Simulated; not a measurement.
Given:

```
CELL_PARAMETERS angstrom
     -0.10870     3.19879     3.22192
      3.19879    -0.10870     3.22192
      3.09010     3.09010     0.00000
ATOMIC_POSITIONS crystal
  Te 0.00000 0.00000 0.00000
  Pb 0.50000 0.50000 0.50000
```

Level of theory: PBEsol with spin-orbit coupling, rigid bands (plane waves, PAW). Condition of this run: uniaxial stress along [110] of 2 GPa (compression positive) (the target of the relaxation). Geometry: cell and atoms relaxed with PBEsol, then loaded as said.

Question: Is this a good metal at this level?

Answer: No. No gap is resolved, and few carriers conduct, as in a semimetal or a zero-gap semiconductor. N(E_F) = 0.077 states/eV a cell at 300 K and the Drude plasma energy along x and y is 1.04 eV, several times under that of a simple or noble metal. Real PbTe at ambient pressure is a narrow-gap semiconductor, and semilocal functionals such as PBEsol tend to underestimate gaps.
